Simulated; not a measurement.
Start from Mg in the hcp (Mg type) structure (space group P6_3/mmc, No. 194).

Mg is taken in the hexagonal space group P6₃/mmc (No. 194), the hcp (Mg type) structure, Pearson symbol hP2. Lattice parameters: a = b = 3.1864 Å, c = 5.2238 Å, α = β = 90.00°, γ = 120.00°. Mg on 2c is surrounded by 12 Mg at 3.186–3.195 Å (anticuboctahedral). (Neighbours: up to the widest gap in distance over summed covalent radii, below 1.35, at either atom.)

Calculations: Kohn–Sham DFT with the PBE functional, run with PAW and 420 eV plane waves, no spin-orbit coupling, on a 17×17×9 k-mesh. The c/a ratio of Mg is very sensitive to the k-mesh and isn't converged here.

Before the change:

- Lattice parameter a: 3.186 Å

Perturbation: a hydrostatic pressure of 4.5 GPa.

Estimate the effect on the lattice parameter a.

The lattice parameter a drops by 0.103 Å (3.186 Å → 3.083 Å).

Load acts through the strain it causes; cell and atoms are relaxed under it. Whether these cells are dynamically stable was not tested.
